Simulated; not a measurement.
CaAlHO₂ (model structure, started from the SrVO2H type, P4/mmm, No. 123, 5 atoms in the cell), treated with dielectric-dependent PBEsol hybrid (plane waves, PAW).

Settings: plane-wave cutoff 460 eV, 6×6×6 k mesh, Fermi–Dirac smearing 0.01 eV, exact-exchange fraction 0.243 as found, scalar-relativistic PAW data made under PBE.

The cell is the one relaxed with PBEsol. Conventional cell: a = 3.7281 Å, b = 3.7281 Å, c = 3.4483 Å, α = 90.00°, β = 90.00°, γ = 90.00°.

```xyz
5
Lattice="3.7281 0.0000 0.0000 0.0000 3.7281 0.0000 0.0000 0.0000 3.4483" Properties=species:S:1:pos:R:3 pbc="T T T"
Ca     1.8640     1.8640     1.7242
Al     0.0000     0.0000     0.0000
O      1.8640     0.0000     0.0000
O      0.0000     1.8640     0.0000
H      0.0000     0.0000     1.7242
```

### Question
List the 15 lowest band energies at Γ above −25 eV (eV, relative to the valence band maximum), grouping those that round alike.

### Answer
At Γ: -21.28 (×2), -21.11, -20.11, -18.13, -5.50 (×2), -4.90, -3.25, -1.54, -1.28 (×2), 6.98, 7.39, 8.37.

Note: the run warned that its exchange threshold was loose for the stress; the relaxation could raise the start's symmetry but not lower it, so the cell can be a saddle point; cell and atoms aren't relaxed at this level (pressure -3.1 GPa).

A model structure was made by putting elements into a prototype or built by hand; it is no filed structure, need not be a known phase, and can be a saddle point held by its symmetry.
